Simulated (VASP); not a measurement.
# KCl: stress against strain

KCl (rock salt, Fm-3m, 30.535 Å³/atom and stress up to 0.03 GPa in the relaxed cell, cube axes along x, y and z) under a strain ε along a cube axis (axis z), the other axes held. PBEsol in VASP (plane waves, PAW), 480 eV, 8×8×8 Γ-centred mesh, Gaussian smearing 0.05 eV; ions are relaxed, or left where forces stay under 0.02 eV/Å, within the symmetry of each cell. Stress is positive for a compressed cell.

Here s stands for strain and y for stress zz.

| strain (%) | stress zz (GPa) |
|---|---|
| -1.50 | 0.69 |
| -1.00 | 0.43 |
| -0.50 | 0.19 |
| 0.00 | -0.03 |
| 0.50 | -0.24 |
| 1.00 | -0.43 |
| 1.50 | -0.61 |
| 3.00 | ? |

The 7 complete rows are fitted with a straight line, y against s. Means: s 0, y 0.000. About the means, the sum of products is -3.0250 and the sum of squares of s is 7.0000; the slope is their ratio. Least squares gives y = 0.000 - 0.4321·s. Residuals (row less fit): 0.042, -0.002, -0.026, -0.030, -0.024, 0.002, 0.038; standard error 0.033 (degrees of freedom: 5). The slope gives the elastic constant C11 = 43 ± 1 GPa (± standard error of the fit, which holds the terms cut off).

Q: What does the fit predict for y at s = 3.00, and how far is the calculated value from it?

A: y = 0.000 - 0.4321 × 3.0 = -1.296 GPa. The calculation gives -1.07 GPa, 0.226 GPa above the prediction (12.8 % of the range of y in the table). The row lies outside the fitted rows, so this is an extrapolation. From the scatter of the fitted rows alone, a prediction at this place has a standard error of 0.051 GPa, so the miss is 4.4 times that.

A polynomial of degree 2 through the 12 other runs of the series gives -1.05 there, so most of the miss is curvature that the fit leaves out. Rows are the converged runs of the series near zero and its far end, less any whose ions stayed unrelaxed beside relaxed ones; series whose fitted rows scatter by over a few per cent of the range, as at a crossing or softening among them, aren't shown in this form. Most that stay on the fit to the last digits aren't either.
